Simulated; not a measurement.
A structure of (CdSe)3/(MgSe)3 wurtzite (10-10) superlattice on CdSe (MgSe held in this type, which need not be the stable form) off equilibrium:

```xyz
24
Lattice="4.3832 0.0000 0.0000 0.0000 7.1544 0.0000 0.0000 0.0000 22.0737" Properties=species:S:1:pos:R:3 pbc="T T T"
Cd     0.0000     0.0000     0.0000
Se     0.0000     2.6901     0.0000
Cd     2.1916     3.5772     1.2652
Se     2.1916     6.2673     1.2652
Cd     2.1916     0.0000     3.7955
Se     2.1916     2.6901     3.7955
Cd     0.0000     3.5772     5.0606
Se     0.0000     6.2673     5.0606
Cd     0.0000     0.0000     7.5910
Se     0.0000     2.6901     7.5910
Cd     2.1916     3.5772     8.8561
Se     2.1916     6.2673     8.8561
Mg     2.1916     0.0000    11.3088
Se     2.1916     2.6901    11.3088
Mg     0.0000     3.5772    12.4962
Se     0.0000     6.2673    12.4962
Mg     0.0000     0.0000    14.8712
Se     0.0000     2.6901    14.8712
Mg     2.1916     3.5772    16.0587
Se     2.1916     6.2673    16.0587
Mg     2.1916     0.0000    18.4336
Se     2.1916     2.6901    18.4336
Mg     0.0000     3.5772    19.6211
Se     0.0000     6.2673    19.6211
```

Method: PBE (plane waves to 420 eV, PAW). Spin–orbit coupling is left out. Its k-point mesh 6×4×1, Fermi–Dirac width 0.01 eV.

Problem. What forces act on the atoms (eV/Å, in the order given), and what is the pressure?

Solution. 
| atom | Fx | Fy | Fz |
|---|---|---|---|
| Cd1 | 0.000 | 0.073 | 0.288 |
| Se2 | 0.000 | 0.066 | -0.092 |
| Cd3 | 0.000 | 0.014 | 0.031 |
| Se4 | 0.000 | 0.007 | 0.059 |
| Cd5 | 0.000 | 0.003 | -0.007 |
| Se6 | 0.000 | -0.003 | -0.015 |
| Cd7 | 0.000 | 0.003 | 0.007 |
| Se8 | 0.000 | -0.003 | 0.015 |
| Cd9 | 0.000 | 0.014 | -0.031 |
| Se10 | 0.000 | 0.007 | -0.059 |
| Cd11 | 0.000 | 0.073 | -0.288 |
| Se12 | 0.000 | 0.066 | 0.092 |
| Mg13 | 0.000 | 0.094 | -0.011 |
| Se14 | 0.000 | -0.240 | 0.483 |
| Mg15 | 0.000 | 0.142 | -0.320 |
| Se16 | 0.000 | -0.156 | -0.366 |
| Mg17 | 0.000 | 0.148 | 0.274 |
| Se18 | 0.000 | -0.148 | 0.333 |
| Mg19 | 0.000 | 0.148 | -0.274 |
| Se20 | 0.000 | -0.148 | -0.333 |
| Mg21 | 0.000 | 0.142 | 0.320 |
| Se22 | 0.000 | -0.156 | 0.366 |
| Mg23 | 0.000 | 0.094 | 0.011 |
| Se24 | 0.000 | -0.240 | -0.483 |

Pressure: -0.63 GPa.
